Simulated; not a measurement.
The reference is ZnF₂ in the rutile structure (space group P4_2/mnm, No. 136; a = 4.801 Å, c = 3.175 Å). Axes: x, y, z lie along a, b, c of the conventional cell.

Structures relaxed with PBE/PAW, scalar-relativistic without spin-orbit coupling.

Base:

Simulated powder pattern, Cu Kα, λ = 1.54184 Å (kinematic, ideal powder, no thermal factors, no anomalous dispersion; the 14 strongest lines at most, above 2 %, up to 2θ = 90°):

```tsv
2θ (°)	I/Imax (%)	hkl
26.25	100	(110)
33.85	60	(101)
37.46	11	(200)
38.84	14	(111)
51.37	68	(211)
54.02	19	(220)
58.11	9.9	(002)
61.03	12	(310)
64.84	14	(112)
65.29	24	(301)
77.78	7.4	(321)
83.35	9.3	(222)
89.27	7.9	(312)
89.69	9.4	(411)
```

After one change:

Simulated powder pattern, Cu Kα, λ = 1.54184 Å (kinematic, ideal powder, no thermal factors, no anomalous dispersion; the 14 strongest lines at most, above 2 %, up to 2θ = 90°):

```tsv
2θ (°)	I/Imax (%)
26.25	100
33.70	60
37.46	11
38.71	14
51.27	69
54.02	19
57.73	10
61.03	12
64.48	14
65.20	24
77.69	7.4
83.03	9.4
88.95	7.9
89.61	9.5
```

**Question.** Name the change that was made.
A) uniaxial strain ε_zz = +0.60 %
B) uniaxial strain ε_zz = +2.40 %
C) uniaxial strain ε_zz = +3.00 %
D) uniaxial strain ε_zz = +1.20 %

**Answer.** A, uniaxial strain ε_zz = +0.60 %. Its volume per atom is 12.27 Å³ against 12.20 Å³, and its space group is P4_2/mnm (No. 136).

Whether these cells are dynamically stable was not tested.
